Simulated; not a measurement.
A structure of fcc Cu (1 1 0) on cubic ZrO2 (1 1 0) (film strained to the substrate, started from cuts of the bulks and a machine-learned relaxation; slabs O16Zr8 and Cu16, which can lie off the formulas) off equilibrium:

```xyz
40
Lattice="3.6176 0.0000 -0.0240 3.6176 5.1160 -0.0263 1.3270 0.8389 26.3292" Properties=species:S:1:pos:R:3 pbc="T T T"
O      2.6065     1.5803     2.9012
O      4.4096     1.4893     1.0120
O      4.3998     3.9664     1.0090
O      6.2200     4.1339     2.9030
O      2.6359     1.4637     6.6077
O      4.4291     0.9747     4.6809
O      4.4313     3.5329     4.8920
O      6.2536     4.0196     6.6619
O      2.6615     1.4793    10.3226
O      4.4575     1.0274     8.4148
O      4.4577     3.5857     8.5165
O      6.2787     4.0227    10.3400
O      2.6787     1.1465    13.9960
O      4.4821     0.9752    12.1050
O      4.4830     3.5226    12.1965
O      6.3008     3.7626    14.0334
Zr     4.4080     5.3446     2.6338
Zr     2.5737     2.8088     1.2436
Zr     4.4440     5.0894     6.5155
Zr     2.6226     2.5370     4.8361
Zr     4.4685     5.0678    10.1842
Zr     2.6487     2.5192     8.4790
Zr     4.5062     4.9260    13.7876
Zr     2.6749     2.3866    12.2694
Cu     4.6764     2.3977    17.3297
Cu     4.6773     4.9646    17.3013
Cu     6.4923     3.6783    16.1061
Cu     2.8740     1.1442    16.0899
Cu     4.7033     4.9160    19.8627
Cu     4.7029     2.3561    19.8755
Cu     2.8799     1.1000    18.5769
Cu     6.4982     3.6617    18.5683
Cu     4.7366     2.3089    22.4209
Cu     4.7368     4.8652    22.4085
Cu     6.5276     3.6100    21.1332
Cu     2.9100     1.0513    21.1471
Cu     4.7574     4.8379    24.8983
Cu     4.7599     2.2812    24.9170
Cu     2.9469     1.0088    23.7196
Cu     6.5645     3.5639    23.7111
```

Calculation: PBE (plane waves to 420 eV, PAW). No spin–orbit coupling; the runs are not spin-polarised. Its k-point mesh 9×5×1, Fermi–Dirac width 0.05 eV.

### Question
What forces act on the atoms (eV/Å, in the order given), and what is the pressure?

### Answer
| atom | Fx | Fy | Fz |
|---|---|---|---|
| O1 | 0.005 | -0.054 | -0.075 |
| O2 | -0.164 | -0.058 | 0.166 |
| O3 | -0.157 | 0.012 | 0.097 |
| O4 | -0.003 | 0.153 | -0.320 |
| O5 | -0.007 | 0.048 | -0.006 |
| O6 | 0.001 | 0.022 | 0.350 |
| O7 | -0.003 | -0.135 | 0.176 |
| O8 | -0.004 | 0.149 | -0.047 |
| O9 | -0.002 | 0.006 | -0.286 |
| O10 | -0.004 | -0.097 | 0.014 |
| O11 | -0.002 | -0.157 | -0.011 |
| O12 | 0.001 | 0.195 | -0.219 |
| O13 | 0.080 | 0.053 | -0.006 |
| O14 | -0.003 | -0.001 | 0.136 |
| O15 | 0.007 | -0.093 | 0.198 |
| O16 | 0.092 | 0.023 | -0.019 |
| Zr17 | 0.001 | -0.064 | -0.196 |
| Zr18 | -0.140 | 0.141 | 0.209 |
| Zr19 | -0.008 | -0.047 | -0.270 |
| Zr20 | -0.002 | 0.056 | -0.028 |
| Zr21 | 0.000 | -0.040 | 0.099 |
| Zr22 | 0.000 | -0.023 | 0.242 |
| Zr23 | 0.056 | -0.131 | -0.006 |
| Zr24 | 0.002 | -0.044 | 0.146 |
| Cu25 | 0.039 | -0.006 | -0.126 |
| Cu26 | -0.002 | -0.018 | -0.235 |
| Cu27 | -0.137 | 0.030 | -0.350 |
| Cu28 | -0.110 | 0.014 | -0.276 |
| Cu29 | 0.011 | -0.006 | 0.051 |
| Cu30 | 0.008 | -0.007 | 0.060 |
| Cu31 | -0.007 | 0.029 | 0.091 |
| Cu32 | 0.000 | -0.035 | 0.078 |
| Cu33 | 0.036 | -0.037 | -0.020 |
| Cu34 | 0.025 | 0.043 | 0.012 |
| Cu35 | -0.005 | 0.003 | -0.067 |
| Cu36 | 0.023 | 0.013 | -0.068 |
| Cu37 | 0.146 | -0.020 | 0.167 |
| Cu38 | 0.128 | 0.048 | 0.206 |
| Cu39 | 0.002 | 0.013 | 0.016 |
| Cu40 | 0.096 | 0.023 | 0.118 |

Pressure: -0.83 GPa.
